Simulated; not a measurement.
A structure of WTe2 on WTe2 (WTe2 trigonal-prismatic (1H), a metastable form; facing atoms over hollows or bridges) off equilibrium:

```yaml
crystal:
  lattice:
    - [3.51016, 0.00000, 0.00000]
    - [-1.75508, 3.03989, 0.00000]
    - [0.00000, 0.00000, 28.54000]
  atoms:
    - { symbol: Te, position: [0.66667, 0.33333, 0.31535] }
    - { symbol: W, position: [0.33333, 0.66667, 0.37877] }
    - { symbol: Te, position: [0.66667, 0.33333, 0.44219] }
    - { symbol: Te, position: [0.83333, 0.66667, 0.55781] }
    - { symbol: W, position: [0.50000, 0.00000, 0.62123] }
    - { symbol: Te, position: [0.83333, 0.66667, 0.68465] }
```

Calculation: PBE+D3(BJ) (plane waves to 420 eV, PAW). Spin–orbit coupling is left out. Its k-point mesh 9×9×1, Fermi–Dirac width 0.01 eV. A dipole correction is on.

What forces act on the atoms (eV/Å, in the order given)?


```json
[
 {"atom": "Te1", "Fx": "0.000", "Fy": "0.001", "Fz": "-0.198"},
 {"atom": "W2", "Fx": "0.000", "Fy": "-0.060", "Fz": "-0.029"},
 {"atom": "Te3", "Fx": "0.000", "Fy": "-0.234", "Fz": "-0.141"},
 {"atom": "Te4", "Fx": "0.000", "Fy": "0.238", "Fz": "0.124"},
 {"atom": "W5", "Fx": "0.000", "Fy": "0.066", "Fz": "0.054"},
 {"atom": "Te6", "Fx": "0.000", "Fy": "-0.009", "Fz": "0.190"}
]
```
